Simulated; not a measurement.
Structure of liquid or glassy (it is in mid-quench) Ta16O43W (periodic cell): The frame is taken from the quench, at a set temperature of 1885 K (mean kinetic temperature of the ramp that ends there 2078 K), run with the CHGNet potential and a short-range wall. O atoms were pushed apart under 1.9 Å during the dynamics, to hinder bonds among them. The volume is set by the preparation, not predicted. It is a model cell: composition and starting density were chosen by hand, and all elements were melted together. The stretch lasted under a few ps.

```
CELL_PARAMETERS angstrom
      9.46842     0.00000     0.00000
      0.00000     9.46842     0.00000
      0.00000     0.00000     9.46842
ATOMIC_POSITIONS crystal
  Ta 0.14035 0.77360 0.03007
  Ta 0.57608 0.21862 0.02138
  Ta 0.70845 0.86353 0.99763
  Ta 0.40279 0.93558 0.21318
  Ta 0.42593 0.55569 0.16359
  Ta 0.26806 0.01130 0.82926
  Ta 0.61220 0.28721 0.47699
  Ta 0.86219 0.49346 0.89631
  Ta 0.97062 0.79699 0.62552
  Ta 0.26689 0.28587 0.32574
  Ta 0.47762 0.47472 0.80817
  Ta 0.77675 0.71861 0.32251
  Ta 0.31975 0.63249 0.53938
  Ta 0.93298 0.35495 0.27929
  Ta 0.54870 0.92169 0.59233
  Ta 0.88698 0.14327 0.83196
  O  0.06314 0.22127 0.16363
  O  0.16012 0.82815 0.82344
  O  0.99646 0.89960 0.42685
  O  0.92096 0.64771 0.73384
  O  0.58505 0.63630 0.28424
  O  0.26304 0.10430 0.19690
  O  0.79689 0.33980 0.42649
  O  0.77297 0.85883 0.21169
  O  0.11725 0.13073 0.84053
  O  0.36204 0.99926 0.63054
  O  0.93197 0.35192 0.78198
  O  0.04824 0.88640 0.16273
  O  0.13796 0.17473 0.45658
  O  0.57308 0.39785 0.09470
  O  0.29998 0.49887 0.69416
  O  0.28535 0.41725 0.15250
  O  0.43509 0.08778 0.88143
  O  0.91329 0.13238 0.30253
  O  0.66546 0.90822 0.79229
  O  0.54783 0.85320 0.09752
  O  0.78620 0.79454 0.50985
  O  0.64543 0.10286 0.55003
  O  0.76885 0.67576 0.00746
  O  0.57578 0.08527 0.15454
  O  0.70739 0.22386 0.84435
  O  0.81933 0.03893 0.99194
  O  0.40592 0.32664 0.90471
  O  0.04901 0.61803 0.96944
  O  0.30151 0.91130 0.01210
  O  0.38625 0.58370 0.96329
  O  0.88236 0.53716 0.30035
  O  0.35176 0.50939 0.36763
  O  0.51650 0.92466 0.37696
  O  0.08836 0.41719 0.36115
  O  0.28831 0.73442 0.16897
  O  0.46221 0.74765 0.59636
  O  0.85753 0.38163 0.06385
  O  0.23814 0.88506 0.36144
  O  0.67669 0.50739 0.82519
  O  0.44516 0.24033 0.35101
  O  0.55748 0.38160 0.63521
  O  0.91044 0.97887 0.72456
  O  0.13774 0.68468 0.54172
  W  0.09480 0.03004 0.31693
```

All values below come from PBE, scalar-relativistic without spin-orbit coupling (plane waves to 420 eV, PAW). Sampling: the zone centre alone; Fermi-Dirac width 0.1 eV; no spin polarisation.

Question: What static pressure (without the ions' kinetic part) does the frame have on this sampling and cutoff?

Answer: 0.55 GPa

Question: Which atoms bear the largest forces, and how large is the r.m.s. force component?

Answer: Ta10 (9.37 eV/Å along [-0.88, 0.28, -0.38]), O47 (8.06 eV/Å along [-0.33, 0.94, -0.06]), Ta14 (7.58 eV/Å along [0.14, -0.76, -0.63]), O56 (6.49 eV/Å along [0.92, -0.03, 0.40]), Ta2 (6.34 eV/Å along [-0.18, 0.05, -0.98]), Ta12 (6.21 eV/Å along [-0.22, -0.90, 0.37]), Ta13 (5.74 eV/Å along [-0.47, -0.84, -0.27]), Ta15 (4.61 eV/Å along [0.13, 0.97, 0.22]). The r.m.s. component is 1.97 eV/Å.
